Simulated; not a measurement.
Consider SnTe in the rock salt structure (space group Fm-3m, No. 225).

```
CELL_PARAMETERS angstrom
      0.00000     3.20458     3.20458
      3.20458     0.00000     3.20458
      3.20458     3.20458     0.00000
ATOMIC_POSITIONS crystal
  Te 0.00000 0.00000 0.00000
  Sn 0.50000 0.50000 0.50000
```

Cartesian axes are those of the cell as printed.

Calculations: PBE, without spin-orbit coupling.

Before the change:

| Property | Result |
|---|---|
| Band gap | 0.05 eV |
| Pressure | 0.0 GPa |
| Shortest interatomic distance | 3.205 Å |

Now apply this change: biaxial strain +0.63 %, plane normal [111], relaxed out of plane (Cartesian); in-plane vectors clamped, the third vector and the atoms free.

How does this affect the band gap?

The band gap changes from 0.05 eV to zero.

How does this affect the energy relative to the base?

The energy rises by 0.5 meV/atom.

How does this affect the pressure?

The pressure (mean of the normal stresses, compression positive) goes from zero to -0.3 GPa.

Predict the new shortest interatomic distance.

The shortest interatomic distance grows by 0.007 Å to 3.212 Å.

Spin-orbit coupling, missing from the scalar runs, can matter with Te. No phonon test of stability was made. All final runs are without spin polarisation. A zero or small gap of SnTe can be the functional's error rather than a property of the material.
